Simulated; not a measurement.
# Carrier properties of BAs (P6_3mc)

Data:

```
AsB
1.0
    3.35435     0.00000     0.00000
   -1.67717     2.90495     0.00000
    0.00000     0.00000     5.55380
B As
2 2
Direct
  0.33333   0.66667   0.37457
  0.66667   0.33333   0.87457
  0.33333   0.66667   0.00043
  0.66667   0.33333   0.50043
```

Computed with PBEsol, rigid bands (plane waves, PAW, scalar-relativistic). Cell: cell and atoms relaxed with PBEsol.

```json
{
 "band_gap": "1.02 eV",
 "electron conductivity mass (300 K, dilute)": "0.23 (x), 0.23 (y), 1.27 (z) mₑ",
 "effective density of states N_c (300 K)": "3.5e19 cm⁻³",
 "density_of_states_mass_electrons": "1.25 mₑ",
 "Seebeck coefficient, n-type 1e19 cm⁻³, 300 K": "-327 μV/K"
}
```

Rigid bands; masses and Seebeck coefficients take one relaxation time τ for all states and one kind of carrier; polarons and phonon drag are left out. Spin-orbit coupling is left out.

BAs (P6_3mc) is not the form stable at room temperature and pressure; it is a metastable, high-pressure, high- or low-temperature or hypothetical form.
